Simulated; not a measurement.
Cell and atoms of amorphous In9Ga9Zn9O38Ti:

```
CELL_PARAMETERS angstrom
      9.45549     0.05924     0.13965
      0.05924     9.34555    -0.22747
      0.13965    -0.22747     9.44147
ATOMIC_POSITIONS crystal
  In 0.27296 0.54378 0.28361
  In 0.04392 0.73991 0.52330
  In 0.78886 0.89253 0.01387
  In 0.67366 0.09780 0.28038
  In 0.29624 0.17864 0.82656
  In 0.66674 0.52176 0.81738
  In 0.03727 0.16180 0.09258
  In 0.11308 0.88860 0.82816
  In 0.29940 0.52232 0.94000
  Ga 0.79792 0.93525 0.63500
  Ga 0.37500 0.98003 0.08863
  Ga 0.49113 0.31268 0.10091
  Ga 0.57590 0.68586 0.14828
  Ga 0.48280 0.06420 0.58265
  Ga 0.77918 0.25865 0.56768
  Ga 0.98925 0.38665 0.36046
  Ga 0.98888 0.38522 0.75770
  Ga 0.22999 0.36594 0.56401
  Zn 0.43481 0.82750 0.38558
  Zn 0.26642 0.13020 0.36548
  Zn 0.76740 0.38591 0.14497
  Zn 0.96088 0.59199 0.04542
  Zn 0.35584 0.67578 0.62829
  Zn 0.11798 0.82122 0.20135
  Zn 0.57203 0.47860 0.43764
  Zn 0.51433 0.83621 0.82091
  Zn 0.68425 0.17001 0.86644
  O  0.41076 0.80897 0.16522
  O  0.22994 0.74923 0.38390
  O  0.45814 0.86482 0.61612
  O  0.95143 0.85562 0.32980
  O  0.50420 0.17541 0.74923
  O  0.85772 0.24170 0.38651
  O  0.85500 0.23804 0.74391
  O  0.99824 0.82095 0.00860
  O  0.82057 0.10885 0.08955
  O  0.78418 0.75627 0.54183
  O  0.77726 0.60156 0.16558
  O  0.33457 0.94174 0.89585
  O  0.67464 0.42779 0.60298
  O  0.45972 0.04404 0.38245
  O  0.69299 0.07297 0.53293
  O  0.97390 0.37057 0.14945
  O  0.16048 0.61279 0.09968
  O  0.45076 0.59934 0.79703
  O  0.16393 0.70025 0.70707
  O  0.96039 0.58476 0.37095
  O  0.36159 0.50003 0.49845
  O  0.70821 0.95973 0.81529
  O  0.09259 0.11223 0.88339
  O  0.64540 0.35616 0.97071
  O  0.63928 0.72617 0.95463
  O  0.69966 0.87091 0.22337
  O  0.19193 0.38893 0.77891
  O  0.99275 0.93287 0.64562
  O  0.59994 0.32403 0.27348
  O  0.28009 0.16979 0.57624
  O  0.89063 0.53042 0.85718
  O  0.52298 0.10677 0.09116
  O  0.19621 0.03183 0.19065
  O  0.03350 0.40630 0.56551
  O  0.31271 0.30473 0.01925
  O  0.19169 0.33503 0.34152
  O  0.44509 0.52255 0.12977
  O  0.58049 0.66808 0.35693
  Ti 0.80569 0.72963 0.34172
```

Methods: PBE, scalar-relativistic without spin-orbit coupling; r2SCAN, scalar-relativistic without spin-orbit coupling; HSE06, scalar-relativistic without spin-orbit coupling. Neutral PBE cell, which sets geometry, pressure and energy: sampling: a 2×2×2 Γ-centred mesh; Fermi-Dirac width 0.02 eV; no spin polarisation. Exact exchange is cut at the faces of this 9 Å cell, which leaves hybrid gaps a finite-size error.

The cell was made by melting and quenching with the CHGNet potential and then relaxed with DFT. O atoms were pushed apart under 1.9 Å during the dynamics, to hinder bonds among them. The hot cell started wider than the set density and was brought back towards it in steps. It is the lowest in DFT energy of 2 quenches. It is a model cell: composition and starting density were chosen by hand, and all elements were melted together. No dispersion term was used. Its density started from a set value of 5.79 and ended at 5.79 g/cm³. The simulated quench (nominally 260 K/ps over its main leg) is rapid and tends to freeze in more defects than a deposited or slowly cooled glass has. One small periodic cell is one sample of the glass; other quenches scatter about these values. The volume was held where the preparation left it and the shape relaxed.

Question: Give the pressure and the spacing of the highest filled and lowest empty levels.

Answer: 
```yaml
Pressure on a 2×2×2 Γ-centred mesh: 1.41 GPa
Largest force and stress component on that mesh (the relaxation ran on the zone centre alone): 0.09 eV/Å and 1.4 GPa
Level gap on a 2×2×2 Γ-centred mesh (PBE): 1.04 eV
Level gap at the zone centre (PBE): 1.07 eV
Level gap at the zone centre (r2SCAN): 1.55 eV
Level gap at the zone centre (HSE06): 2.59 eV
Distance between the nearest levels spread over more than a fifth of the atoms or a third of the atoms of their main element (six at least) (PBE, zone centre): 1.16 eV
```

Question: At PBE and the zone centre, how localised are the states just below and above the Fermi level (participation number: the atoms over which a state spreads)?

Answer: The highest filled state is spread over 10.0 atoms' worth, largest on O31, with weights by element (charge in smoothed Voronoi cells) O 0.93, Zn 0.03, Ga 0.02. The lowest empty state is spread over 58.6 atoms' worth, largest on In6, with weights by element (charge in smoothed Voronoi cells) O 0.52, In 0.22, Zn 0.14.

At PBE the levels at the filled edge of the gap are localised (band-tail or defect states).

Bonds are counted up to In-In 3.12 Å, In-Ga 2.90 Å, In-Zn 2.90 Å, In-O 2.62 Å, In-Ti 3.12 Å, Ga-Ga 2.68 Å, Ga-Zn 2.68 Å, Ga-O 2.36 Å, Ga-Ti 2.90 Å, Zn-Zn 2.68 Å, Zn-O 2.44 Å, Zn-Ti 2.90 Å, O-O 1.58 Å, O-Ti 2.49 Å, Ti-Ti 3.12 Å. Two cations that share two anions don't count as bonded, nor two that share one unless they lie closer than In-In 3.04 Å, In-Ga 2.82 Å, In-Zn 2.82 Å, In-Ti 3.04 Å, Ga-Ga 2.61 Å, Ga-Zn 2.61 Å, Ga-Ti 2.82 Å, Zn-Zn 2.61 Å, Zn-Ti 2.82 Å, Ti-Ti 3.04 Å.

Added carriers, by PBE, scalar-relativistic without spin-orbit coupling run with an electronic-structure code on the zone centre alone. Charged cells keep the cell fixed and stand in a uniform background, with no image correction, at a width of 0.01 eV; where the count is odd the moment is locked at 1 μB, unless the neutral cell bore moments. Each starts from the undistorted neutral geometry alone. PBE's self-interaction favours spread-out carriers, so it can miss traps that a hybrid finds.

Question: What happens at PBE when the cell takes an extra electron and the atoms relax?

Answer: Relaxation lowers the charged cell by 0.01 eV. The largest moves are In9 0.02 Å, O33 0.02 Å, O47 0.02 Å, O44 0.02 Å. The level that holds the added charge spreads over 58.5 atoms' worth, most on In9 (weight 0.03): a carrier spread over the cell. No bond crosses its cut-off with a change of over 0.15 Å (metal-metal contacts aside). Made neutral again at that geometry, the cell lies +0.01 eV from the neutral start.

Question: What happens at PBE when the cell takes a hole and the atoms relax?

Answer: Relaxation lowers the charged cell by 0.34 eV. The largest moves are In2 0.45 Å, O61 0.36 Å, O31 0.29 Å, O46 0.26 Å. The level that was emptied spreads over 3.1 atoms' worth, most on O31 (weight 0.45): a localised (trapped) carrier, which neighbours of that atom can share. Bonds broken: In2-O31, Ga13-O53. Bonds formed: In2-O61. Made neutral again at that geometry, the cell lies +0.83 eV from the neutral start (a closed shell was imposed there, with levels 0.05 eV apart, so this is an upper bound).
